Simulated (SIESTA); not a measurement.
A self-consistent single point of CaF2 (Fm-3m, 3 atoms in the cell) with SIESTA.

Computed with GGA PBEsol, numerical atomic orbitals DZP, PseudoDojo PBEsol standard norm-conserving potentials (rewritten from UPF to PSML) (SIESTA).

```
CELL_PARAMETERS angstrom
      0.00000     2.69045     2.69045
      2.69045     0.00000     2.69045
      2.69045     2.69045     0.00000
ATOMIC_POSITIONS crystal
  Ca 0.00000 0.00000 0.00000
  F  0.75000 0.75000 0.75000
  F  0.25000 0.25000 0.25000
```

Reference input (self-consistent single point, DFT, GGA PBE, numerical atomic orbitals DZP, PseudoDojo PBE standard norm-conserving potentials (rewritten from UPF to PSML)): XC.functional = GGA; XC.authors = PBE; potentials = PseudoDojo PBE standard; PAO.BasisSize = DZP; PAO.EnergyShift = 0.005 Ry; MeshCutoff = 300 Ry; kgrid.MonkhorstPack = 11 11 11; OccupationFunction = FD; ElectronicTemperature = 10 K; MaxSCFIterations = 150; SCF.Mixer.Method = Pulay; SCF.Mixer.Weight = 0.1. This run's input differs from it in these lines:

```diff
@@ -1,2 +1,2 @@
-# files in the folder: Ca.psml F.psml (PseudoDojo PBE standard)
+# files in the folder: Ca.psml F.psml (PseudoDojo PBEsol standard)
 SystemName  CaF2
@@ -24,3 +24,3 @@
 XC.functional                GGA
-XC.authors                   PBE
+XC.authors                   PBEsol
 PAO.BasisSize                DZP
```

The program printed (abridged):

```
        iscf     Eharris(eV)        E_KS(eV)     FreeEng(eV)     dDmax    Ef(eV) dHmax(eV)
   scf:    1    -2387.387934    -2392.145888    -2392.145888  1.058509 -8.613159  5.806785
   scf:    2    -2393.027910    -2392.603971    -2392.603971  0.080282 -8.828304  4.479320
   scf:    3    -2393.485424    -2393.269387    -2393.269387  0.338702 -4.297955  0.439503
   scf:    4    -2392.959808    -2393.164103    -2393.164103  0.208899 -4.639880  1.774670
   scf:    5    -2393.302028    -2393.238702    -2393.238702  0.060873 -4.639449  1.056107
   scf:    6    -2393.295673    -2393.278708    -2393.278708  0.086667 -4.611826  0.026792
   scf:    7    -2393.278647    -2393.278695    -2393.278695  0.003224 -4.589188  0.027334
   scf:    8    -2393.278736    -2393.278718    -2393.278718  0.001807 -4.589117  0.010845
   scf:    9    -2393.278724    -2393.278723    -2393.278723  0.001259 -4.590760  0.000560
   scf:   10    -2393.278723    -2393.278723    -2393.278723  0.000092 -4.590815  0.000290
SCF Convergence by DM+H criterion
max |DM_out - DM_in|         :     0.0000921524
max |H_out - H_in|      (eV) :     0.0002898272
SCF cycle converged after 10 iterations

Using DM_out to compute the final energy and forces

siesta: E_KS(eV) =            -2393.2787

siesta: E_KS - E_eggbox =     -2393.2787

siesta: Atomic forces (eV/Ang):
     1    0.000000    0.000000   -0.000000
     2   -0.000004   -0.000004   -0.000004
     3    0.000004    0.000004    0.000004
   Tot    0.000000    0.000000    0.000000
   Max    0.000004
   Res    0.000003    sqrt( Sum f_i^2 / 3N )
   Max    0.000004    constrained

Stress tensor Voigt[x,y,z,yz,xz,xy] (kbar):      -71.21      -71.21      -71.21       -0.07       -0.07       -0.07
(Free)E + p*V (eV/cell)    -2391.5476
Target enthalpy (eV/cell)    -2393.2787

   [... lines left out ...]
siesta: FreeEng =     -2393.278723
   [... lines left out ...]
siesta:    -0.044446   -0.000045   -0.000045
siesta:    -0.000045   -0.044446   -0.000045
siesta:    -0.000045   -0.000045   -0.044446

siesta: Cell volume =         38.949889 Ang**3

siesta: Pressure (static):
siesta:                Solid            Molecule  Units
siesta:           0.00048407          0.00048408  Ry/Bohr**3
siesta:           0.04444568          0.04444592  eV/Ang**3
siesta:          71.20983123         71.21021890  kBar
```

The run converged in 10 iterations. Against the reference run the pressure goes from 11.59 to 7.12 GPa and the gap on the mesh goes from 7.154 to 6.965 eV.

The starting cell comes from a database of computed structures (which also holds hypothetical and non-ambient phases and stackings), without a prior relaxation at this level. Its lattice was rescaled by a random factor within 2.5 % of one. Values carry the incompleteness of an atom-centred basis. The basis of the alkali or alkaline-earth atoms may lack their empty d shell, which can raise the gap. With a pressure of about 7 GPa the cell is away from its equilibrium volume at this level.
